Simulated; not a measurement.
## How the smallest direct gap on the k points sampled of SrTaNO2 (Ama2, No. 40, 20 atoms in the cell; start mp-2583419) moves with the method

No measured value is used here.

```
level (code)         value (eV)
-------------------  ----------
LDA               1.28
PBEsol+SOC        1.24
HSE06             2.31
```

At these levels the smallest gap is indirect and lower: LDA 1.10, PBEsol+SOC 1.08, HSE06 2.21 eV. Computed values are for a static lattice. Spin–orbit coupling is included only where a level's name says +SOC; with heavier elements it mostly lowers gaps and can invert bands.  Values are at the PBEsol cell. Cutoffs and k meshes differ between the levels. The program's density-functional and Hartree–Fock values are scalar-relativistic unless marked +SOC, with PAW data made under PBE.

A start named mp-… is a Materials Project structure, which need not be a measured phase.

The program is a first-principles code.
